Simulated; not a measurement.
The parent structure is SnSe in the GeS type structure (space group Pnma, No. 62; a = 11.4932 Å, b = 4.1690 Å, c = 4.3845 Å; layered, stacked along the Cartesian x axis).

Level of theory: PBE-D3(BJ) (plane waves to 420 eV, PAW, spin-orbit coupling left out).

Free-standing slabs (2 atom(s) a layer) normal to the stacking axis with 15 Å of vacuum; in-plane cell relaxed.

One change was made to it. Results:

| quantity | base | after |
|---|---|---|
| excess energy per area of both faces (slab less bulk energy over the cell's area: twice a surface energy) | – | 1.05 J/m² |
| shortest interatomic distance | 2.766 Å | 2.868 Å |
| in-plane lattice parameter a | 4.169 Å | 3.601 Å |

Problem. What was done to the base?
(A) 2 layers
(B) 1 layer
(C) 3 layers

Solution. B, 1 layer. For comparison, the excess energy per area of both faces in the other runs: 3 layers gives 0.85 J/m²; 2 layers gives 0.55 J/m².

Slab and bulk use different k-meshes, which limits the precision of the excess energy. No phonon test of stability was made. The program warned that a D3 coordination switch lies within reach, so dispersion energies are less smooth here.

The program is a quantum-chemistry and plane-wave code.
